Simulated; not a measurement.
A structure of MgI2 on MgI2 (MgI2 octahedral (1T)) off equilibrium:

```xyz
6
Lattice="4.1333 0.0000 0.0000 -2.0667 3.5795 0.0000 0.0000 0.0000 27.9000" Properties=species:S:1:pos:R:3 pbc="T T T"
I      2.0667     1.1932     9.0000
Mg     0.0000     0.0000    10.7000
I      0.0000     2.3864    12.4000
I      0.0000     2.3864    15.5000
Mg     2.0667     1.1932    17.2000
I      0.0000     0.0000    18.9000
```

The numbers are results of PBE (plane waves to 420 eV, PAW), not measurements. Spin–orbit coupling is left out. Its k-point mesh 9×9×1, Fermi–Dirac width 0.01 eV. A dipole correction is on.

Q: What forces act on the atoms (eV/Å, in the order given)?

A: 
```csv
atom,Fx,Fy,Fz
I1,0.000,0.000,-0.006
Mg2,0.000,0.000,-0.196
I3,0.000,0.000,-1.945
I4,0.000,0.000,1.945
Mg5,0.000,0.000,0.195
I6,0.000,0.000,0.006
```
